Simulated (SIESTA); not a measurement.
## One base run on Te₂MoW₂Se₄ (P3m1, 9 atoms in the cell) and variants with another functional and other pseudopotentials

```xyz
9
Lattice="3.4023 0.0000 0.0000 -1.7012 2.9465 0.0000 0.0000 0.0000 31.4343" Properties=species:S:1:pos:R:3 pbc="T T T"
Te     0.0000     0.0000    16.2974
Te     0.0000     0.0000    20.0608
Mo     0.0000     0.0000    10.9074
W      1.7012     0.9822     3.6357
W      1.7012     0.9822    18.1794
Se     1.7012     0.9822    12.5552
Se     0.0000     0.0000     1.9813
Se     0.0000     0.0000     5.2888
Se     1.7012     0.9822     9.2580
```

Base run A: SIESTA with LDA PW92, numerical atomic orbitals TZP, PseudoDojo LDA standard norm-conserving potentials (rewritten from UPF to PSML), self-consistent single point.

Its settings: XC.functional = LDA; XC.authors = PW92; potentials = PseudoDojo LDA standard; PAO.BasisSize = TZP; PAO.EnergyShift = 0.005 Ry; MeshCutoff = 400 Ry; kgrid.MonkhorstPack = 5 5 1; OccupationFunction = FD; ElectronicTemperature = 0.05 eV; MaxSCFIterations = 150; SCF.Mixer.Method = Pulay; SCF.Mixer.Weight = 0.1; SCF.Mixer.History = 6; SCF.DM.Tolerance = 1.0E-04.

The starting cell comes from a database of computed structures (which also holds hypothetical and non-ambient phases and stackings), without a prior relaxation at this level. The cell holds a slab of three layers (WSe₂, MoSe₂, WTe₂) with vacuum along c, so the pressure is an average over a partly empty cell and not that of a bulk crystal. The 5 × 5 × 1 mesh misses the K point, where band edges of such layers often lie, so the gap on the mesh can be above the true gap and its small shifts are not reliable. Spin-orbit coupling is off. Values carry the incompleteness of an atom-centred basis.

Run A gave: pressure (GPa) -2.49; largest force (eV/Å) 0.369; gap on the mesh (eV) 0.717.

Runs:
- B: XC.functional: LDA → GGA; XC.authors: PW92 → PBEsol; pseudopotentials: PseudoDojo LDA standard → PseudoDojo PBEsol standard [GGA PBEsol]
- C: XC.functional: LDA → GGA; XC.authors: PW92 → BLYP; pseudopotentials: PseudoDojo LDA standard → PseudoDojo PBE standard [GGA BLYP]

Question: What does run C change against A?

Answer: The pressure goes from -2.49 to 5.32 GPa, the largest force goes from 0.369 to 1.163 eV/Å and the gap on the mesh goes from 0.717 to 0.622 eV.

Question: What does run B change against A?

Answer: The pressure goes from -2.49 to -0.91 GPa, the largest force goes from 0.369 to 0.424 eV/Å and the gap on the mesh goes from 0.717 to 0.727 eV.

| run | pressure (GPa) | largest force (eV/Å) | gap on the mesh (eV) |
|---|---|---|---|
| A | -2.49 | 0.369 | 0.717 |
| B | -0.91 | 0.424 | 0.727 |
| C | 5.32 | 1.163 | 0.622 |

Left out of this page: 5 runs of the series held back from this collection.
